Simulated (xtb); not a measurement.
xtb 6.7.1, GFN1-xTB: Hf(NH)(NMe2)(Cp) (C[N](C)[Hf+]=[NH].c1cc[cH-]c1), 22 atoms. The geometry is a generated start, not checked to be a minimum at this level.

```yaml
run_flags: --grad
method: GFN1-xTB
"--acc": 1 (default)
"--etemp (K)": 300 (default)
basis_functions: 70
valence_electrons: 54
```

```xyz
22

Hf    -0.1471    -0.2882    -0.6516
N     -1.5898    -0.8618    -1.6799
H     -2.4608    -0.3607    -1.8765
N     -0.7367     1.3333     0.3428
C     -1.2899     0.9926     1.6462
C     -1.6560     2.2215    -0.3535
H     -1.4464     1.9065     2.2383
H     -2.2692     0.4795     1.5679
H     -0.5948     0.3530     2.1994
H     -2.6651     1.7798    -0.4478
H     -1.7561     3.1693     0.1950
H     -1.2715     2.4384    -1.3569
C      2.3467    -0.3251    -0.5769
C      1.9090    -1.4111    -1.3769
C      1.2222    -2.3169    -0.5407
C      1.2202    -1.7837     0.7724
C      1.9426    -0.5724     0.7475
H      3.0401     0.4429    -0.8892
H      2.1889    -1.5940    -2.4069
H      0.8684    -3.2979    -0.8259
H      0.9188    -2.3198     1.6636
H      2.2265     0.0146     1.6098
```

Charge 0 and multiplicity 1 are set for this test and not shown to be the ground state.

One run each on 1 thread. Values of broydamp tried: 0.02, 0.05, 0.1, 0.2, 0.4 (default), 0.6, 0.8, 1.

Q: Which value of broydamp needs the fewest SCC iterations, and what happens away from it?

A: Fewest SCC iterations: 0.4 (default) with 14. The count rises to 30 at 0.02. All converge to one solution.

```json
[
 {"broydamp": "0.02", "SCC iterations": "30", "end": "same solution"},
 {"broydamp": "0.05", "SCC iterations": "23", "end": "same solution"},
 {"broydamp": "0.1", "SCC iterations": "20", "end": "same solution"},
 {"broydamp": "0.2", "SCC iterations": "17", "end": "same solution"},
 {"broydamp": "0.4 (default)", "SCC iterations": "14", "end": "same solution"},
 {"broydamp": "0.6", "SCC iterations": "17", "end": "same solution"},
 {"broydamp": "0.8", "SCC iterations": "20", "end": "same solution"},
 {"broydamp": "1", "SCC iterations": "22", "end": "same solution"}
]
```
